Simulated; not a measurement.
## One base run on SiO2 (C2/c, 12 atoms in the cell) and variants with one or two settings moved

```yaml
crystal:
  lattice:
    - [4.48968, -2.45695, 0.00000]
    - [4.48968, 2.45695, 0.00000]
    - [-3.38518, 0.00000, 8.11034]
  atoms:
    - { symbol: Si, position: [0.04966, 0.32572, 0.81317] }
    - { symbol: Si, position: [0.95034, 0.67428, 0.18683] }
    - { symbol: Si, position: [0.67428, 0.95034, 0.68683] }
    - { symbol: Si, position: [0.32572, 0.04966, 0.31317] }
    - { symbol: O, position: [0.42070, 0.17090, 0.80877] }
    - { symbol: O, position: [0.57930, 0.82910, 0.19123] }
    - { symbol: O, position: [0.82910, 0.57930, 0.69123] }
    - { symbol: O, position: [0.17090, 0.42070, 0.30877] }
    - { symbol: O, position: [0.04505, 0.95495, 0.25000] }
    - { symbol: O, position: [0.95495, 0.04505, 0.75000] }
    - { symbol: O, position: [0.00000, 0.50000, 0.00000] }
    - { symbol: O, position: [0.50000, 0.00000, 0.50000] }
```

Base run A: HSE06, default PAW files made with PBE, self-consistent single point.

Its settings: basis.ecutwfc = 420 eV; kpoints.mp_grid.grid = 3 3 2; hamiltonian.xc = hse06; hamiltonian.pseudopotentials = {kind: paw} (the program's default PAW files); scf.occupations.method = fermi_dirac; scf.occupations.width = 0.05 eV.

The starting cell comes from a database of computed structures (which also holds hypothetical and non-ambient phases and stackings), without a prior relaxation at this level. Its lattice was rescaled by a random factor within 2.5 % of one. In the base run, with a pressure of about -4 GPa the cell is away from its equilibrium volume at this level. The program's pressure includes its estimate of the finite-basis (Pulay) stress.

ΔF is the free energy per atom less that of run A. A dash stands where there is no value to compare (another energy zero or no entropy term, no result, no spin, no clean gap, or a mesh too coarse for one). Total energies depend on the potentials, the functional and any Hubbard or dispersion term, so they are compared only between runs that share all of them.

Runs:
- B: hamiltonian.xc: hse06 → pbesol [PBEsol]
- C: hamiltonian.xc: hse06 → pbe0 [PBE0]
- D: kpoints.mp_grid.grid: 3 3 2 → 4 4 2; kpoints.mp_grid.shift: default → 0.5 0.5 0.5
- E: scf.convergence.dr2_threshold: default (1e-07 eV) → 1e-08 eV
- F: scf.exx.singularity: default → regularized
- G: scf.mixing.algorithm: default (the program chose MSR1) → broyden; scf.mixing.beta: default → 0.7
- H: scf.mixing.algorithm: default (the program chose MSR1) → msr1

```json
[
 {"run": "A", "ΔF (meV/atom)": "0.00", "pressure (GPa)": "-3.89", "largest force (eV/Å)": "0.323", "gap on the mesh (eV)": "7.455", "k-points": "8"},
 {"run": "B", "ΔF (meV/atom)": "–", "pressure (GPa)": "-1.57", "largest force (eV/Å)": "0.100", "gap on the mesh (eV)": "5.622", "k-points": "8"},
 {"run": "C", "ΔF (meV/atom)": "–", "pressure (GPa)": "-3.97", "largest force (eV/Å)": "0.330", "gap on the mesh (eV)": "8.224", "k-points": "8"},
 {"run": "D", "ΔF (meV/atom)": "0.00", "pressure (GPa)": "-3.89", "largest force (eV/Å)": "0.323", "gap on the mesh (eV)": "7.805", "k-points": "10"},
 {"run": "E", "ΔF (meV/atom)": "0.00", "pressure (GPa)": "-3.89", "largest force (eV/Å)": "0.323", "gap on the mesh (eV)": "7.455", "k-points": "8"},
 {"run": "F", "ΔF (meV/atom)": "–", "pressure (GPa)": "-3.89", "largest force (eV/Å)": "0.323", "gap on the mesh (eV)": "7.455", "k-points": "8"},
 {"run": "G", "ΔF (meV/atom)": "0.00", "pressure (GPa)": "-3.89", "largest force (eV/Å)": "0.323", "gap on the mesh (eV)": "7.455", "k-points": "8"},
 {"run": "H", "ΔF (meV/atom)": "0.00", "pressure (GPa)": "-3.89", "largest force (eV/Å)": "0.323", "gap on the mesh (eV)": "7.455", "k-points": "8"}
]
```

Run F against A: The pressure stays at -3.89 GPa, the largest force stays at 0.323 eV/Å and the gap on the mesh stays at 7.455 eV.

Run C against A: The pressure hardly changes (-3.89 to -3.97 GPa), the largest force hardly changes (0.323 to 0.330 eV/Å) and the gap on the mesh goes from 7.455 to 8.224 eV.

Run D against A: The free energy stays essentially unchanged (within 1 meV/atom), the pressure stays at -3.89 GPa, the largest force stays at 0.323 eV/Å and the gap on the mesh goes from 7.455 to 7.805 eV. The gap itself has not opened: the shifted mesh leaves out Γ, where run A has both its highest filled and its lowest empty level.

Keys are those of the program.
